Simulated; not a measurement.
Defect migration in fcc Al: Sc-vacancy pair (Sc on one host Al site, one Al site vacant), neutral cell. Computed with PBE, PAW (plane waves to 420 eV).

Settings: 32 host sites, the relaxed PBE lattice, a 4×4×4 k-point mesh shifted by half a step, smearing 0.10 eV, spin-restricted, no image-charge correction. The cubic cell is 8.08 Å wide, so a vacancy 4.04, 4.95 or 5.72 Å from Sc is equally far from at least one periodic image of Sc: the barriers and their order hold for this small cell, and may differ for an isolated pair. Static, classical nuclei. Forms of the defect that were not tried may lie lower.

Barriers: single points on a 6×6×6 k-point mesh shifted by half a step at the bands' geometries.

A. a nearby Al atom hops onto the vacant site (Sc-vacancy distance between ideal sites 2.86 → 4.95 Å); the atom moves 2.75 Å along (0.49, -0.48, 0.00) of the unit cell; the moving atom starts with neighbours Al at 2.79, 2 Al at 2.82, 3 Al at 2.83, 4 Al at 2.88, Al at 2.89 Å and ends with Al at 2.77, Al at 2.80, Al at 2.83, 2 Al at 2.85, 2 Al at 2.87, Al at 2.90, Al at 2.92, Al at 2.94; Sc at 2.91 Å; the start lies 0.25 eV above the lowest site run; saddle order not checked.
B. a nearby Al atom hops onto the vacant site (Sc-vacancy distance between ideal sites 4.04 → 4.95 Å); the atom moves 2.84 Å along (0.50, 0.00, -0.50) of the unit cell; the moving atom starts with neighbours 4 Al at 2.82, 7 Al at 2.86 Å and ends with 4 Al at 2.83, 4 Al at 2.87, 2 Al at 2.87, Al at 2.89 Å; saddle order not checked, on a symmetry element.
C. a nearby Al atom hops onto the vacant site (Sc-vacancy distance between ideal sites 2.86 → 4.04 Å); the atom moves 2.66 Å along (0.00, -0.45, 0.48) of the unit cell; the moving atom starts with neighbours 2 Al at 2.79, 3 Al at 2.82, 3 Al at 2.90, 2 Al at 2.95, Al at 3.00 Å and ends with 2 Al at 2.82, 2 Al at 2.83, Al at 2.84, 2 Al at 2.87, 3 Al at 2.92; Sc at 2.89 Å; the start lies 0.25 eV above the lowest site run; saddle order not checked, on a symmetry element.
D. a nearby Al atom hops onto the vacant site (Sc-vacancy distance between ideal sites 5.72 → 4.95 Å); the atom moves 2.76 Å along (0.49, 0.00, 0.48) of the unit cell; the moving atom starts with neighbours 4 Al at 2.80, Al at 2.85, 3 Al at 2.87, 2 Al at 2.87, Al at 2.90 Å and ends with 2 Al at 2.77, 2 Al at 2.81, 4 Al at 2.86, 2 Al at 2.89, Al at 2.91 Å; saddle order not checked, on a symmetry element.

A band can be held on a symmetry element, so unchecked saddle points there may be too high.

Order them by forward barrier (lowest first) at the level PBE, PAW.

C (0.35 eV), A (0.51 eV), D (0.65 eV), B (0.71 eV)
